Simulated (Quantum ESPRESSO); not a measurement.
Input and output of a self-consistent single point for PbI2 (P6_3mc, 6 atoms in the cell) (Quantum ESPRESSO)

Computed with PBEsol, PseudoDojo standard norm-conserving (PBESOL) pseudopotentials (plane waves; Quantum ESPRESSO).

Input:

```fortran
&CONTROL
   calculation = 'scf',
   prefix = 'PbI2',
   outdir = './out',
   pseudo_dir = './',
   tprnfor = .true.,
   tstress = .true.,
/
&SYSTEM
   ibrav = 4,
   A = 4.5570001357,
   C = 13.9580000000,
   nat = 6,
   ntyp = 2,
   ecutwfc = 70,
   occupations = 'smearing',
   smearing = 'cold',
   degauss = 0.0073499,
/
&ELECTRONS
   conv_thr = 1.0d-10,
/
ATOMIC_SPECIES
Pb   207.2000  Pb.upf
I    126.9045  I.upf
ATOMIC_POSITIONS {angstrom}
Pb    0.0000000000    2.6309852550    0.0000000000
Pb    2.2785000678    1.3154926275    6.9790000000
I     0.0000000000    2.6309852550    5.1225860000
I     2.2785000678    1.3154926275   12.1015860000
I     0.0000000000    0.0000000000    8.8354140000
I     0.0000000000    0.0000000000    1.8564140000
K_POINTS {automatic}
5 5 2  0 0 0
```

The program printed (abridged):

```
     G-vector sticks info
     --------------------
     sticks:   dense  smooth     PW     G-vecs:    dense   smooth      PW
     Sum        1417    1417    397               133869   133869   19563

     bravais-lattice index     =            4
     lattice parameter (alat)  =       8.6115  a.u.
     unit-cell volume          =    1693.9809 (a.u.)^3
     number of atoms/cell      =            6
     number of atomic types    =            2
     number of electrons       =        56.00
     number of Kohn-Sham states=           34
     kinetic-energy cutoff     =      70.0000  Ry
     charge density cutoff     =     280.0000  Ry
     scf convergence threshold =      1.0E-10
     mixing beta               =       0.7000
     number of iterations used =            8  plain     mixing
     Exchange-correlation= PBESOL
                           (   1   4  10   8   0   0   0)

     crystal axes: (cart. coord. in units of alat)
               a(1) = (   1.000000   0.000000   0.000000 )
               a(2) = (  -0.500000   0.866025   0.000000 )
               a(3) = (   0.000000   0.000000   3.062980 )

     reciprocal axes: (cart. coord. in units 2 pi/alat)
               b(1) = (  1.000000  0.577350 -0.000000 )
               b(2) = (  0.000000  1.154701  0.000000 )
               b(3) = (  0.000000 -0.000000  0.326479 )

     ./Pb.upf
     Pseudo is Norm-conserving + core correction, Zval = 14.0
     Using radial grid of 1672 points,  8 beta functions with:

     ./I.upf
     Pseudo is Norm-conserving + core correction, Zval =  7.0
     Using radial grid of 1182 points,  8 beta functions with:

     atomic species   valence    mass     pseudopotential
     Pb               14.00   207.20000     Pb( 1.00)
     I                 7.00   126.90450     I ( 1.00)

     12 Sym. Ops. (no inversion) found ( 6 have fractional translation)

   Cartesian axes

     site n.     atom                  positions (alat units)
         1        Pb     tau(   1) = (   0.0000000   0.5773503   0.0000000  )
         2        Pb     tau(   2) = (   0.5000000   0.2886751   1.5314900  )
         3        I      tau(   3) = (   0.0000000   0.5773503   1.1241136  )
         4        I      tau(   4) = (   0.5000000   0.2886751   2.6556036  )
         5        I      tau(   5) = (   0.0000000   0.0000000   1.9388663  )
         6        I      tau(   6) = (   0.0000000   0.0000000   0.4073763  )

     number of k points=    10  Marzari-Vanderbilt smearing, width (Ry)=  0.0073
                       cart. coord. in units 2pi/alat
        k(    1) = (   0.0000000   0.0000000   0.0000000), wk =   0.0400000
        k(    2) = (   0.0000000   0.0000000  -0.1632397), wk =   0.0400000
        k(    3) = (   0.0000000   0.2309401   0.0000000), wk =   0.2400000
   [... 7 lines left out ...]

     Dense  grid:   133869 G-vectors     FFT dimensions: (  45,  45, 144)

     Initial potential from superposition of free atoms

     starting charge      55.9959, renormalised to      56.0000

     Self-consistent Calculation

     iteration #  1     ecut=    70.00 Ry     beta= 0.70
     Davidson diagonalization with overlap
     ethr =  1.00E-02,  avg # of iterations =  2.4

     Threshold (ethr) on eigenvalues was too large:
     Diagonalizing with lowered threshold

     Davidson diagonalization with overlap
     ethr =  1.96E-04,  avg # of iterations =  4.1

     total energy              =    -382.95242480 Ry
     estimated scf accuracy    <       0.09231565 Ry

     iteration #  2     ecut=    70.00 Ry     beta= 0.70
     Davidson diagonalization with overlap
     ethr =  1.65E-04,  avg # of iterations =  2.8

     total energy              =    -382.96515918 Ry
     estimated scf accuracy    <       0.12002007 Ry

     iteration #  3     ecut=    70.00 Ry     beta= 0.70
     Davidson diagonalization with overlap
     ethr =  1.65E-04,  avg # of iterations =  2.0

     total energy              =    -382.99152454 Ry
     estimated scf accuracy    <       0.00296808 Ry

   [... 6 blocks of this kind left out ...]

     iteration # 10     ecut=    70.00 Ry     beta= 0.70
     Davidson diagonalization with overlap
     ethr =  5.80E-12,  avg # of iterations =  3.5

     total energy              =    -382.99219930 Ry
     estimated scf accuracy    <          6.2E-10 Ry

     iteration # 11     ecut=    70.00 Ry     beta= 0.70
     Davidson diagonalization with overlap
     ethr =  1.10E-12,  avg # of iterations =  3.0

     End of self-consistent calculation

          k = 0.0000 0.0000 0.0000 ( 16739 PWs)   bands (ev):

   -12.2095 -12.2095 -12.2095 -12.2095 -12.1959 -12.1959 -12.1875 -12.1875
   -12.1875 -12.1875  -8.4226  -8.2475  -7.9120  -7.6746  -3.1193  -2.9334
     1.8990   2.6159   2.6642   2.6642   2.8249   2.8249   2.9006   2.9006
     3.0876   3.0876   3.0961   3.8499   5.9607   6.1905   6.9864   6.9864
     7.0837   7.0837

          k = 0.0000 0.0000-0.1632 ( 16834 PWs)   bands (ev):

   -12.2095 -12.2095 -12.2095 -12.2095 -12.1959 -12.1959 -12.1875 -12.1875
   -12.1875 -12.1875  -8.3528  -8.3528  -7.7760  -7.7760  -3.0274  -3.0274
     2.1671   2.1671   2.7177   2.7177   2.7177   2.7177   3.0207   3.0207
     3.0207   3.0207   3.5594   3.5594   6.0758   6.0758   7.0350   7.0350
     7.0350   7.0350

   [... 8 blocks of this kind left out ...]

     the Fermi energy is     4.9640 ev

!    total energy              =    -382.99219930 Ry
     estimated scf accuracy    <          3.1E-12 Ry
     smearing contrib. (-TS)   =       0.00000000 Ry
     internal energy E=F+TS    =    -382.99219930 Ry

     The total energy is F=E-TS. E is the sum of the following terms:
     one-electron contribution =    -150.80238288 Ry
     hartree contribution      =     100.94495896 Ry
     xc contribution           =    -108.89324114 Ry
     ewald contribution        =    -224.24153424 Ry

     convergence has been achieved in  11 iterations

     Forces acting on atoms (cartesian axes, Ry/au):

     atom    1 type  1   force =     0.00000000    0.00000000    0.00003565
     atom    2 type  1   force =     0.00000000   -0.00000000    0.00003565
     atom    3 type  2   force =     0.00000000    0.00000000    0.00121981
     atom    4 type  2   force =     0.00000000    0.00000000    0.00121981
     atom    5 type  2   force =     0.00000000    0.00000000   -0.00125546
     atom    6 type  2   force =     0.00000000    0.00000000   -0.00125546

     Total force =     0.002476     Total SCF correction =     0.000004

          total   stress  (Ry/bohr**3)                   (kbar)     P=       -1.05
  -0.00001045   0.00000000  -0.00000000           -1.54        0.00       -0.00
   0.00000000  -0.00001045   0.00000000            0.00       -1.54        0.00
  -0.00000000   0.00000000  -0.00000058           -0.00        0.00       -0.08

   JOB DONE.
```

The run converged in 11 iterations.

The starting cell comes from a database of published, mostly measured structures (it also holds non-ambient and calculated ones), without a prior relaxation at this level.

Cost on one core of a shared machine: roughly 6 min.
